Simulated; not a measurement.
# Response to strain in CsSnI3

Base system: CsSnI3 in the cubic perovskite structure (space group Pm-3m, No. 221; a = 6.131 Å). Axes: x, y, z lie along the cube axes.

Strains are applied to the cell and any free atomic positions relax; under biaxial strain the out-of-plane vector relaxes too.

The values are results of PBEsol (PAW, no spin-orbit coupling), not measurements.

| biaxial strain, plane normal [001], relaxed out of plane (%) | out-of-plane strain (%) |
|---|---|
| 0 | 0.00 |
| 0.6 | -0.12 |
| 1.2 | ? |
| 1.8 | -0.38 |
| 2.4 | -0.50 |
| 3 | -0.62 |

Task: Fit ε⊥ = −νε + γε² (strains in %) to the rows shown and predict the withheld row.

Result: Least squares on the printed values gives ν = 0.21 (the biaxial Poisson response) and γ = 0.001 (largest residual 0.01 %); this predicts -0.25 %, and the run gives -0.25 %, in agreement.

No phonon test of stability was made. Many cubic perovskites are stable only at high temperature; tilts and polar distortions were not tested.
